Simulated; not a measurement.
## Effect of isotropic strain +1.72 % on SnTe

Base system: SnTe in the rock salt structure (space group Fm-3m, No. 225; a = 6.3697 Å).

The change: the cell is scaled by 1.0172 in all directions; the atoms relax in the strained cell.

Computed with r2SCAN, PAW, 500 eV (without spin-orbit coupling). Γ-centred 13×13×13 mesh, Fermi–Dirac width 0.05 eV.

The volume per atom rises by 1.70 Å³, from 32.30 Å³ to 34.00 Å³ and the space group is still Fm-3m (No. 225). The shortest interatomic distance increases by 0.055 Å, from 3.185 Å to 3.240 Å and the energy increases by 11 meV/atom. The band gap increases by 0.15 eV, from 0.13 eV to 0.28 eV and the gap character stays direct at L. The mean gap deformation potential ΔEg/Δln V amounts to +2.9 eV and the width of the top valence band shrinks by 0.377 eV, from 3.96 eV to 3.59 eV. The electron mass becomes 0.12 mₑ along k, 0.13 mₑ across (at L) (base: 0.065 mₑ along k, 0.14 mₑ across (at L)) and the hole mass comes out as 0.13 mₑ along k, 0.031 mₑ across (at L). The valley order (the lowest conduction-band minima on the path, energy above the VBM, named in the base's zone) changes from L along ⟨111⟩ 0.13 eV; a point along ⟨110⟩, about 0.6 Å⁻¹ from Γ 0.63 eV; a point along ⟨100⟩, about 0.3 Å⁻¹ from Γ 1.00 eV to L along ⟨111⟩ 0.28 eV; a point along ⟨110⟩, about 0.6 Å⁻¹ from Γ 0.74 eV; a point along ⟨100⟩, about 0.3 Å⁻¹ from Γ 1.04 eV.

Final structure:

```
SnTe
1.0
    0.00000     3.23961     3.23961
    3.23961     0.00000     3.23961
    3.23961     3.23961     0.00000
Te Sn
1 1
Direct
  0.00000   0.00000   0.00000
  0.50000   0.50000   0.50000
```

Leaving out spin-orbit coupling matters here: rock salt SnTe is known to have inverted band edges at L, and an inverted gap first narrows on expansion, so the widening found here may not carry over to the real material. Effective masses come from finite differences of ±0.01 Å⁻¹. Along k means along the line from Γ to the band edge. Stability against distortions was not tested. The zero or small gap of SnTe can change with the level of theory.
